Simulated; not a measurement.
Start of a relaxation of SnSe (GeS type start, 32-atom cell) (held in this type by symmetry, stable or not):

```yaml
crystal:
  lattice:
    - [11.70000, 0.00000, 0.00000]
    - [0.00000, 8.40000, 0.00000]
    - [0.00000, 0.00000, 8.94000]
  atoms:
    - { symbol: Sn, position: [0.88000, 0.37500, 0.44000] }
    - { symbol: Sn, position: [0.88000, 0.37500, 0.94000] }
    - { symbol: Sn, position: [0.88000, 0.87500, 0.44000] }
    - { symbol: Sn, position: [0.88000, 0.87500, 0.94000] }
    - { symbol: Sn, position: [0.38000, 0.37500, 0.31000] }
    - { symbol: Sn, position: [0.38000, 0.37500, 0.81000] }
    - { symbol: Sn, position: [0.38000, 0.87500, 0.31000] }
    - { symbol: Sn, position: [0.38000, 0.87500, 0.81000] }
    - { symbol: Sn, position: [0.62000, 0.12500, 0.19000] }
    - { symbol: Sn, position: [0.62000, 0.12500, 0.69000] }
    - { symbol: Sn, position: [0.62000, 0.62500, 0.19000] }
    - { symbol: Sn, position: [0.62000, 0.62500, 0.69000] }
    - { symbol: Sn, position: [0.12000, 0.12500, 0.06000] }
    - { symbol: Sn, position: [0.12000, 0.12500, 0.56000] }
    - { symbol: Sn, position: [0.12000, 0.62500, 0.06000] }
    - { symbol: Sn, position: [0.12000, 0.62500, 0.56000] }
    - { symbol: Se, position: [0.14800, 0.37500, 0.26000] }
    - { symbol: Se, position: [0.14800, 0.37500, 0.76000] }
    - { symbol: Se, position: [0.14800, 0.87500, 0.26000] }
    - { symbol: Se, position: [0.14800, 0.87500, 0.76000] }
    - { symbol: Se, position: [0.64800, 0.37500, 0.49000] }
    - { symbol: Se, position: [0.64800, 0.37500, 0.99000] }
    - { symbol: Se, position: [0.64800, 0.87500, 0.49000] }
    - { symbol: Se, position: [0.64800, 0.87500, 0.99000] }
    - { symbol: Se, position: [0.35200, 0.12500, 0.01000] }
    - { symbol: Se, position: [0.35200, 0.12500, 0.51000] }
    - { symbol: Se, position: [0.35200, 0.62500, 0.01000] }
    - { symbol: Se, position: [0.35200, 0.62500, 0.51000] }
    - { symbol: Se, position: [0.85200, 0.12500, 0.24000] }
    - { symbol: Se, position: [0.85200, 0.12500, 0.74000] }
    - { symbol: Se, position: [0.85200, 0.62500, 0.24000] }
    - { symbol: Se, position: [0.85200, 0.62500, 0.74000] }
```

Computed with PBE+D3(BJ) (plane waves to 420 eV, PAW). Scalar-relativistic, without spin–orbit coupling; the geometry lies near a switch of the D3 term's coordination numbers. Its k-point mesh 2×3×3, Fermi–Dirac width 0.01 eV.

Held fixed: nothing of the cell; free forces relaxed under 0.03 eV/Å.

### Question
What does it relax into, and how much energy is released?

### Answer
The energy falls by 0.288 eV, and the end has space group Pnma, which the start had and the run cannot lower.

```yaml
crystal:
  lattice:
    - [11.53503, 0.00000, 0.00000]
    - [0.00000, 8.34037, 0.00000]
    - [0.00000, 0.00000, 8.77263]
  atoms:
    - { symbol: Sn, position: [0.88177, 0.37500, 0.45234] }
    - { symbol: Sn, position: [0.88177, 0.37500, 0.95234] }
    - { symbol: Sn, position: [0.88177, 0.87500, 0.45234] }
    - { symbol: Sn, position: [0.88177, 0.87500, 0.95234] }
    - { symbol: Sn, position: [0.38177, 0.37500, 0.29766] }
    - { symbol: Sn, position: [0.38177, 0.37500, 0.79766] }
    - { symbol: Sn, position: [0.38177, 0.87500, 0.29766] }
    - { symbol: Sn, position: [0.38177, 0.87500, 0.79766] }
    - { symbol: Sn, position: [0.61823, 0.12500, 0.20234] }
    - { symbol: Sn, position: [0.61823, 0.12500, 0.70234] }
    - { symbol: Sn, position: [0.61823, 0.62500, 0.20234] }
    - { symbol: Sn, position: [0.61823, 0.62500, 0.70234] }
    - { symbol: Sn, position: [0.11823, 0.12500, 0.04766] }
    - { symbol: Sn, position: [0.11823, 0.12500, 0.54766] }
    - { symbol: Sn, position: [0.11823, 0.62500, 0.04766] }
    - { symbol: Sn, position: [0.11823, 0.62500, 0.54766] }
    - { symbol: Se, position: [0.14351, 0.37500, 0.26075] }
    - { symbol: Se, position: [0.14351, 0.37500, 0.76075] }
    - { symbol: Se, position: [0.14351, 0.87500, 0.26075] }
    - { symbol: Se, position: [0.14351, 0.87500, 0.76075] }
    - { symbol: Se, position: [0.64351, 0.37500, 0.48925] }
    - { symbol: Se, position: [0.64351, 0.37500, 0.98925] }
    - { symbol: Se, position: [0.64351, 0.87500, 0.48925] }
    - { symbol: Se, position: [0.64351, 0.87500, 0.98925] }
    - { symbol: Se, position: [0.35649, 0.12500, 0.01075] }
    - { symbol: Se, position: [0.35649, 0.12500, 0.51075] }
    - { symbol: Se, position: [0.35649, 0.62500, 0.01075] }
    - { symbol: Se, position: [0.35649, 0.62500, 0.51075] }
    - { symbol: Se, position: [0.85649, 0.12500, 0.23925] }
    - { symbol: Se, position: [0.85649, 0.12500, 0.73925] }
    - { symbol: Se, position: [0.85649, 0.62500, 0.23925] }
    - { symbol: Se, position: [0.85649, 0.62500, 0.73925] }
```
